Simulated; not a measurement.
Consider the following.

```yaml
crystal:
  lattice:
    - [3.71578, 0.00000, 0.00000]
    - [1.85789, 3.21796, 0.00000]
    - [1.85789, -1.07265, 8.00690]
  atoms:
    - { symbol: Ga, position: [0.89802, 0.05099, 0.15297] }
    - { symbol: Ga, position: [0.10124, 0.94938, 0.84814] }
    - { symbol: Se, position: [0.46464, 0.76768, 0.30305] }
    - { symbol: Se, position: [0.86813, 0.56594, 0.69781] }
```

No spin polarisation.

The values are results of PBE-D3(BJ), scalar-relativistic without spin-orbit coupling, earlier PAW set, not measurements. Γ-centred 10×10×10 mesh, Fermi–Dirac width 0.05 eV.

**Question.** Predict the smallest direct gap, pressure and band gap.

**Answer.** The smallest direct gap is 1.17 eV and the pressure (mean of the normal stresses, compression positive) is 1.18 GPa. The band gap is 1.15 eV.

The cells carry an imposed strain or load. Stability against distortions was not tested. The cell was made from GaSe (space group R3m, No. 160; a cell from a computed database, its experimental status unchecked; layered, stacked along the Cartesian z axis) by this change: biaxial strain −1.49 %, plane normal [001], relaxed out of plane.
